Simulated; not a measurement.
Bi on the Ca site in rock-salt CaO (start: the Ca site; 64-site cell, 2×2×2 shifted sampling). These are PBE, PAW (plane waves to 420 eV) values without spin–orbit coupling, which can shift Bi 6p levels markedly, and carry that method's errors. Total energies of the localised charge states, counted from that of charge +1, and their image corrections (point charge with alignment); the host's valence-band maximum lies at 7.525 eV on the cells' energy zero and its gap is 3.66 eV.

| charge | moment (μB) | E − E(first) (eV) | correction (eV) |
|---|---|---|---|
| +1 | not spin-polarised | 0.000 | 0.345 |
| 0 | 1.0 | 11.532 | 0.000 |
| −1 | not spin-polarised | 22.713 | -0.121 |

Q: Derive the transition levels above the valence-band maximum and say which of them are thermodynamic.

A: A level is the Fermi energy at which two charges have equal formation energy: ε(q/q′) = [E(q′) + corr(q′) − E(q) − corr(q)] / (q − q′) − E_VBM.
ε(+1/0) = [(11.532 + 0.000) − (0.000 + 0.345)] / 1 − 7.525 = 3.66 eV
ε(0/−1) = [(22.713 + -0.121) − (11.532 + 0.000)] / 1 − 7.525 = 3.54 eV
ε(+1/0) lies above ε(0/−1), so charge 0 is never the most stable and neither level is thermodynamic. The direct crossing from +1 to −1 lies midway between them, less than 0.1 eV below the conduction band, too close to count as a level in the gap. The values hold to tenths of an eV in this cell, which is about as much as the two levels differ, so their order, and with it the instability of charge 0, is not firm. Only the charges and spin states listed were compared (no triplet for −1). Flagged in the runs: a strain field that reaches the edge of the cell.
